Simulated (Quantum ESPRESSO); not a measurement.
A user runs Quantum ESPRESSO on CoSb3 (Im-3, 16 atoms in the cell) and asks whether the run is sound. The aim is a self-consistent single point with DFT, PBE, plane waves, PSlibrary PAW (PBE) pseudopotentials.

Cell that was meant: a = 7.7227 Å, b = 7.7227 Å, c = 7.7227 Å, α = 70.53°, β = 109.47°, γ = 70.53°.

Part of the input:

```fortran
 ecutrho = 300,
 occupations = 'smearing',
 smearing = 'gauss',
 degauss = 0.2,
/
&ELECTRONS
 conv_thr = 1.0e-11,
```

Log, with long lists cut:

```
     file Co.pbe-n-kjpaw_psl.1.0.0.UPF: wavefunction(s)  4S 3D renormalized
   [... lines left out ...]
        k(    6) = (   0.0000000   0.7500000  -0.2500000), wk =   0.3750000
        k(    7) = (   0.5000000  -0.5000000   0.5000000), wk =   0.0625000
        k(    8) = (   0.0000000   0.0000000  -1.0000000), wk =   0.0312500

     Dense  grid:   209883 G-vectors     FFT dimensions: (  81,  81,  81)

     Smooth grid:   114213 G-vectors     FFT dimensions: (  72,  72,  72)

     Initial potential from superposition of free atoms

     starting charge      95.9915, renormalised to      96.0000
     Self-consistent Calculation

     iteration #  1     ecut=    50.00 Ry     beta= 0.30

     total energy              =   -4817.87731784 Ry
     estimated scf accuracy    <       8.86638877 Ry

     iteration #  2     ecut=    50.00 Ry     beta= 0.30

     total energy              =   -4817.51235139 Ry
     estimated scf accuracy    <      55.22979390 Ry

     iteration #  3     ecut=    50.00 Ry     beta= 0.30

     total energy              =   -4821.42550896 Ry
     estimated scf accuracy    <       0.85092986 Ry

   [... 28 blocks of this kind left out ...]

     iteration # 32     ecut=    50.00 Ry     beta= 0.30
     c_bands:  1 eigenvalues not converged

     total energy              =   -4821.48488955 Ry
     estimated scf accuracy    <          4.9E-11 Ry

     iteration # 33     ecut=    50.00 Ry     beta= 0.30
     c_bands:  1 eigenvalues not converged
     End of self-consistent calculation

     the Fermi energy is     9.2563 ev

!    total energy              =   -4821.48488955 Ry
     estimated scf accuracy    <          2.0E-13 Ry
     smearing contrib. (-TS)   =      -2.35858540 Ry
     internal energy E=F+TS    =   -4819.12630415 Ry

     convergence has been achieved in  33 iterations

     Forces acting on atoms (cartesian axes, Ry/au):

     atom    1 type  1   force =     0.00000000   -0.00000000    0.00000000
     atom    2 type  1   force =    -0.00000000    0.00000000   -0.00000000
     atom    3 type  1   force =     0.00000000    0.00000000   -0.00000000
     atom    4 type  1   force =     0.00000000    0.00000000    0.00000000
   [... lines left out ...]

     Total force =     0.016979     Total SCF correction =     0.000000

          total   stress  (Ry/bohr**3)                   (kbar)     P=      165.42
   0.00112451   0.00000000  -0.00000000          165.42        0.00       -0.00
   0.00000000   0.00112451   0.00000000            0.00      165.42        0.00
  -0.00000000   0.00000000   0.00112451           -0.00        0.00      165.42

   JOB DONE.
```

**Question.** Is this run sound? If not, what is wrong?

**Answer.** The run is not sound. The fault is a smearing width that is far too large. A width of many tenths of an electronvolt moves electrons far across the Fermi level or the gap, and the free energy and its derivatives carry a large smearing term. To fix it, use a width small against the gap or band features. The run converged in 33 iterations without an error; against the sound input the free energy goes down by 932 meV/atom, the pressure goes from 6.34 to 16.54 GPa, the largest force goes from 0.083 to 0.126 eV/Å and no clean gap remains on the mesh (levels overlap or are partly filled), against 0.36 eV before. The full log also holds: “c_bands:  2 eigenvalues not converged” and “c_bands:  3 eigenvalues not converged”.

The sound input it was made from differs as follows (other fixes are possible):
```diff
- degauss = 0.2,
+ degauss = 0.0073499,
```

With that input, the run converged in 25 iterations: free energy E − TS -65584.7263 eV; top of the valence band (on the code's own zero) 8.82 eV; gap on the k-point mesh 0.36 eV; pressure 6.34 GPa; largest force (vector length) 0.083 eV/Å (DFT, PBE, plane waves, PSlibrary PAW (PBE) pseudopotentials).

On the sound input: the starting cell comes from a database of computed structures (which also holds hypothetical and non-ambient phases and stackings), without a prior relaxation at this level. Its lattice was rescaled by a random factor within 2.5 % of one. Spin-orbit coupling is off. With a pressure of about 6 GPa the cell is away from its equilibrium volume at this level.
